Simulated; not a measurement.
Consider Sn in the diamond structure (space group Fd-3m, No. 227; a = 6.569 Å).

The other end (x = 1) is Si in the diamond structure (space group Fd-3m, No. 227): 20.17 Å³/atom, gap 0.78 eV.

Method: r2SCAN, PAW, 500 eV (no SOC), earlier PAW set.

Base values:

```
Quantity  Value
--------  -----
Band gap   zero
```

The change: a fraction x = 0.5 of the Sn sites is given to Si, ordered in a cell of 8 atoms (starting symmetry R-3m) and fully relaxed.

Starting cell:

```
CELL_PARAMETERS angstrom
     -3.02932    -3.02932     0.00000
     -3.02932     0.00000    -3.02932
      6.05863    -9.08795    -9.08795
ATOMIC_POSITIONS crystal
  Sn 0.37500 0.37500 0.87500
  Si 0.12500 0.12500 0.62500
  Si 0.87500 0.87500 0.37500
  Sn 0.62500 0.62500 0.12500
  Si 0.06250 0.06250 0.81250
  Sn 0.81250 0.81250 0.56250
  Sn 0.56250 0.56250 0.31250
  Si 0.31250 0.31250 0.06250
```

**Question.** How does this affect the valence-band top at Γ?

**Answer.** The valence-band top at Γ (three highest levels, from the VBM) comes out as 0.00, 0.00, -0.14 eV.

**Question.** Predict the new band gap.

**Answer.** The band gap becomes 0.64 eV (base: zero).

Each cell is one ordered arrangement of few atoms, which overstates ordering effects compared with a random alloy. Whether these cells are dynamically stable was not tested.
